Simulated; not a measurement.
Take SrCl2 in the fluorite structure (space group Fm-3m, No. 225; a = 7.0410 Å) as the base. Axes: x, y, z lie along the cube axes.

Level of theory: PBE (PAW, no SOC).

It is then changed as follows: the cell is scaled by 0.9750 in all directions; the atoms relax in the strained cell.

Task: Predict the stress tensor and what it implies for the stiffness.

Result: Stress of the strained cell less that of the base (GPa, compression positive):
```
   3.03    0.00    0.00
   0.00    3.03    0.00
   0.00    0.00    3.03
```

Then B = −ΔP/(ΔV/V₀) with ΔV/V₀ = -0.0731 gives secant stiffness values (nonlinear terms included at this strain): B ≈ 41 GPa.

As a check, the harmonic strain energy −½ V₀ Δσ:ε is 21 meV/atom; the computed energy rise is 19 meV/atom.

Whether these cells are dynamically stable was not tested.
